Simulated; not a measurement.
Run on W2C (P-3m1, 3 atoms in the cell): relaxation of cell and atoms.

Method: PBE (plane waves, PAW).

```yaml
crystal:
  lattice:
    - [3.07005, 0.00000, 0.00000]
    - [-1.53503, 2.65874, 0.00000]
    - [0.00000, 0.00000, 4.67843]
  atoms:
    - { symbol: W, position: [0.33333, 0.66667, 0.74633] }
    - { symbol: W, position: [0.66667, 0.33333, 0.25367] }
    - { symbol: C, position: [0.00000, 0.00000, 0.00000] }
```

Reference input (self-consistent single point, DFT, PBE, plane waves, default PAW files): kpoints.mp_grid.grid = 8 8 5; hamiltonian.xc = pbe; hamiltonian.pseudopotentials = {kind: paw} (the program's default PAW files); scf.occupations.method = gaussian; scf.occupations.width = 0.1 eV. This run's input differs from it in these lines:

```diff
@@ -21,2 +21,5 @@
     width: 0.1
+relax:
+  cell:
+    p_target: 10.0 GPa
 output:
```

Output (repeated stretches shortened):

```
   [... SCF lines of the steps left out ...]
relax step   1: F+E_penalty+E_count = -21020.45895030 eV  Δ(F+E_penalty+E_count) = +0.000e0 eV  max|allowed force component| = 7.641e-2 eV/Å  Δτ_max = 0.0000 Å  P = -1.840 GPa  Ω = 38.188 Å³  (6 SCF iters, dr2 threshold 1.00e-7 eV, accepted)
relax step   2: F+E_penalty+E_count = -21019.98592401 eV  Δ(F+E_penalty+E_count) = +4.730e-1 eV  max|allowed force component| = 1.950e0 eV/Å  Δτ_max = 0.0670 Å  P = +35.128 GPa  Ω = 34.576 Å³  energy of the carried Pulay correction = +4.862e-3 eV  [...]
   [... lines left out ...]
relax step   7: F+E_penalty+E_count = -21020.42689095 eV  Δ(F+E_penalty+E_count) = +5.223e-4 eV  max|allowed force component| = 1.210e-3 eV/Å  Δτ_max = 0.0001 Å  P = +10.010 GPa  Ω = 36.873 Å³  energy of the carried Pulay correction = +1.183e-5 eV  [...]
relax step   8: F+E_penalty+E_count = -21020.42687589 eV  Δ(F+E_penalty+E_count) = +1.506e-5 eV  max|allowed force component| = 1.209e-3 eV/Å  Δτ_max = 0.0000 Å  P = +10.010 GPa  Ω = 36.873 Å³  stress off target by 1.14e-2 GPa  SCF on the basis [...]
basis re-selected at this cell: Δ(F+E_penalty+E_count) = +1.506e-5 eV, ΔP = -0.000 GPa vs the last step
the relaxation is at rest under the 12 symmetry operations that the run kept from its start: a minimum is not shown …
Stability not checked: this state was not tested for a lower state beside it, because too few of the mixer's solves of this state at the end of the SCF gave a …
Free energy (F): -21020.426876 eV
Internal energy: -21020.420891 eV  (E = F + TS)
   [... lines left out ...]
Fermi energy:    22.205854 eV
  cell:  # Å, volume = 36.8733 Å³
   [... lines left out ...]
    - [-1.5186724749119014, 2.630417886603784, 9.263496120729798e-33]
    - [1.4270268468953688e-33, 1.7124322162744427e-32, 4.615227369456625]
  atoms:
    - { symbol: W, position: [0.3333333333333333, 0.6666666666666666, 0.7447384940749471] }
    - { symbol: W, position: [0.6666666666666666, 0.3333333333333333, 0.255261505925053] }
    - { symbol: C, position: [-2.0121572986684383e-35, -4.0243145973368766e-35, -1.6472184286297693e-83] }
```

The run converged.  The full log also holds: “iter 5 did not close the SCF: its close was put off for the readings that it lacked (scf_convergence_deferred on its scf_iter line)”. The full log also holds: “iter 4 did not close the SCF: its close was put off for the readings that it lacked (scf_convergence_deferred on its scf_iter line)”.

Summary of the result:
- Free energy E − TS (on the zero of these files) = -21020.4269 eV
- Fermi level (on the code's own zero) = 22.21 eV
- Pressure = 10.01 GPa
- Largest force (vector length) = 0.001 eV/Å
- Final cell = a = 3.037 Å, b = 3.037 Å, c = 4.615 Å, α = 90.00°, β = 90.00°, γ = 120.00°
- Final volume per atom = 12.29 Å³
- Relaxation steps = 8

The starting cell comes from a database of computed structures (which also holds hypothetical and non-ambient phases and stackings), without a prior relaxation at this level. Spin polarisation is off. The relaxation keeps the symmetry of its start, so its end need not be a minimum. The program's pressure includes its estimate of the finite-basis (Pulay) stress.

Keys are those of the program.
